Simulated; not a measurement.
Data:

```
CELL_PARAMETERS angstrom
      3.12792     0.00000     0.00000
      0.00000     3.12792     0.00000
      1.56396    -1.56396     2.17519
ATOMIC_POSITIONS crystal
  Si 0.00000 0.00000 0.00000
  C  0.75000 0.75000 0.50000
```

No spin polarisation.

Level of theory: PBE (PAW; 420 eV plane waves; no spin-orbit coupling). Γ-centred 13×13×13 mesh, Fermi–Dirac width 0.05 eV.

Q: Predict the band gap and in-plane stress.

A: Band gap: 1.21 eV
Mean in-plane stress (compression positive): -4.1 GPa

The cells carry an imposed strain or load. Stability against distortions was not tested. The cell was made from SiC in the zinc blende structure (space group F-43m, No. 216) by this change: biaxial strain +1.00 %, plane normal [001], relaxed out of plane.
